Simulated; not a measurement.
A structure of hexagonal La2O3 strained to germanium (strained as in a stack) off equilibrium:

```
CELL_PARAMETERS angstrom
      4.07293     0.00000     0.00000
     -2.03647     3.52726     0.00000
      0.00000     0.00000     6.08364
ATOMIC_POSITIONS crystal
  La 0.33333 0.66667 0.24737
  La 0.66667 0.33333 0.75263
  O  0.00000 0.00000 0.00000
  O  0.33333 0.66667 0.64531
  O  0.66667 0.33333 0.35469
```

All values below come from PBE (plane waves to 420 eV, PAW). No spin–orbit coupling. Its k-point mesh 8×8×5, Fermi–Dirac width 0.01 eV.

What forces act on the atoms (eV/Å, in the order given), and what is the pressure?


| atom | Fx | Fy | Fz |
|---|---|---|---|
| La1 | 0.000 | 0.000 | 0.254 |
| La2 | 0.000 | 0.000 | -0.254 |
| O3 | 0.000 | 0.000 | 0.000 |
| O4 | 0.000 | 0.000 | 0.112 |
| O5 | 0.000 | 0.000 | -0.112 |

Pressure: -6.39 GPa.
